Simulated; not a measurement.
Base system: BAs in the zinc blende structure (space group F-43m, No. 216; a = 4.784 Å).

The other end (x = 1) is BP in the zinc blende structure (space group F-43m, No. 216): 11.67 Å³/atom, gap 1.41 eV.

Level of theory: plane-wave PAW DFT at the r2SCAN level (unnamed code 500 eV), no spin-orbit coupling.

For the base:

The band gap is 1.38 eV.

The change: P replaces 25.0 % of the As, ordered in a cell of 8 atoms (starting symmetry Pmm2) and fully relaxed.

Tabulated Pauling electronegativity and covalent radius: As 2.18, 1.19 Å; P 2.19, 1.07 Å.

Starting cell:

```
B4As3P
1.0
    0.00000    -2.36223    -2.36223
   -4.72446     0.00000     0.00000
    0.00000     4.72446    -4.72446
As P B
3 1 4
Cartesian
 -1.18111   3.54334  -5.90557
 -3.54334   3.54334  -3.54334
 -1.18111   1.18111  -3.54334
 -3.54334   1.18111  -1.18111
  0.00000   0.00000   0.00000
 -2.36223   2.36223  -4.72446
  0.00000   2.36223  -2.36223
 -2.36223   0.00000  -2.36223
```

Task: Predict the new hole mass.

Result: The hole mass amounts to 0.12 mₑ along the 3.34 Å axis, 2.1 mₑ along the 6.68 Å axis, 0.23 mₑ along the 4.72 Å axis (at Γ).

Task: What happens to the deviation of the volume from the linear?

Result: The deviation of the volume from the linear (Vegard-type) interpolation comes out as -0.2 %.

Task: What happens to the band gap?

Result: The band gap drops by 0.07 eV to 1.31 eV.

Each cell is one ordered arrangement of few atoms, which overstates ordering effects compared with a random alloy. Masses are band curvatures over ±0.01 Å⁻¹ around the edge. Whether these cells are dynamically stable was not tested.
